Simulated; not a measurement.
A calculation on SrSnO3 (I4/mcm, No. 140, 10 atoms in the primitive cell, a and c of the conventional body-centred cell; start mp-12867; a measured phase of this formula has another space group) returned lattice constant a 5.692 Å, lattice parameter c 8.293 Å, equilibrium volume per atom 13.43 Å³/atom.

Task: Which level of theory produced these numbers?
A) PBE-D3(BJ)
B) PBEsol
C) PBE
D) LDA

Result: A, PBE-D3(BJ)

The others give: PBE 5.734 Å, 8.336 Å, 13.71 Å³/atom; PBEsol 5.661 Å, 8.243 Å, 13.21 Å³/atom; LDA 5.601 Å, 8.168 Å, 12.81 Å³/atom.

Unless a cell is named, each level is at its own relaxed cell (LDA 12.81, PBE 13.71, PBE-D3(BJ) 13.43, PBEsol 13.21 Å³/atom).

Caveats: the relaxation could not lower the start's symmetry, so the cell can be a saddle point above a distorted one (PBE, PBEsol, LDA, PBE-D3(BJ)). The program's density-functional and Hartree–Fock values are scalar-relativistic unless marked +SOC, with PAW data made under PBE.

A start named mp-… is a Materials Project structure, which need not be a measured phase.
